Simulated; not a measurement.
Base system: an 18-atom supercell of CaF2 in the fluorite structure (space group Fm-3m, No. 225; a = 5.4391 Å) at its relaxed geometry.

Level of theory: r2SCAN, no spin-orbit coupling.

Before the change:

```
Quantity   Result
--------  -------
Pressure  0.0 GPa
```

Now apply this change: one F atom is replaced by O, atoms relaxed at fixed cell, starting from a slightly rattled geometry.

Tabulated Pauling electronegativity and covalent radius: F 3.98, 0.57 Å; O 3.44, 0.66 Å.

What does the calculation give for the pressure and largest displacement of a host atom from its site in the perfect cell after the change?

The pressure goes from zero to 0.8 GPa; the largest displacement of a host atom from its site in the perfect cell is 0.10 Å.

The magnetic state is the one reached from the starting moments; the real material's order can differ, and small cells can't hold many antiferromagnetic ones. The cell is small, so the values are those of an ordered compound at a high defect concentration; dilute-limit values will differ. The defect cell is spin-polarised and ends with 1.0 μB.
